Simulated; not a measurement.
**Point defect Ti vacancy + C vacancy in rock-salt TiC**

The numbers are results of PBE, PAW (plane waves to 420 eV), not measurements. Details: 64-site cell; 4×4×4 shifted k-points; start: the Ti site; C 2.17 Å away; no Hubbard U; not converged in cell size; the relaxation kept the symmetry of the starting site; relaxed from one start, so a lower configuration may exist.

Neighbours after relaxation, in Å: of the emptied site: C 2.22, C 2.22, C 2.22, C 2.22, C 2.26; of the emptied site: Ti 2.25, Ti 2.27, Ti 2.27, Ti 2.27, Ti 2.27.

Formation energies E_f are those of the neutral cell. Chemical conditions: C-rich (Δμ(C) = 0.00 eV, Δμ(Ti) = -1.66 eV; only phases computed here count, gases as isolated molecules at 0 K); Ti-rich (Δμ(C) = -1.33 eV, Δμ(Ti) = -0.33 eV, bounded by Ti2C (Fd-3m); only phases computed here count, gases as isolated molecules at 0 K). Reference phases: C: graphite, Ti: hcp Ti.

```csv
charge,moment (μB),point group,largest move off a lattice site (Å),"E_f, C-rich (eV)","E_f, Ti-rich (eV)"
0,not spin-polarised,C4v,0.11,6.08,6.08
```

Point groups are those of the whole cell at tolerances of 0.03 and 0.1 Å ("near" where only the looser one holds); none is given for unsettled states.

All states together cost around 13 core-minutes (rough).
